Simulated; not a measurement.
Here is the system:

```
CELL_PARAMETERS angstrom
      3.87609     0.00000     0.00000
      0.00000    10.66387     0.00000
      0.00000     0.00000     4.09985
ATOMIC_POSITIONS crystal
  Ge 0.75000 0.37970 0.59397
  Ge 0.25000 0.12030 0.09397
  Ge 0.25000 0.62030 0.40603
  Ge 0.75000 0.87970 0.90603
  Se 0.75000 0.64223 0.99087
  Se 0.25000 0.85777 0.49087
  Se 0.25000 0.35777 0.00913
  Se 0.75000 0.14223 0.50913
```

No spin polarisation.

All numbers come from PBEsol-D3(BJ) (PAW; 420 eV plane waves; scalar-relativistic without spin-orbit coupling). k-mesh 9×3×8 (Γ-centred); smearing 0.05 eV (Fermi–Dirac).

Problem. Predict the band gap, mean in-plane stress (in the Cartesian xy plane), smallest direct gap and space group.

Solution. 
- Band gap: 0.08 eV
- Mean in-plane stress (compression positive): -0.9 GPa
- Smallest direct gap: 0.52 eV
- Space group: Pnma (No. 62)

The cells carry an imposed strain or load. Stability against distortions was not tested. The cell was made from GeSe in the GeS type structure (space group Pnma, No. 62; layered, stacked along the Cartesian y axis of the cell above) by this change: biaxial strain +1.37 %, plane normal [001], relaxed out of plane. A zero or small gap of GeSe can be the functional's error rather than a property of the material.
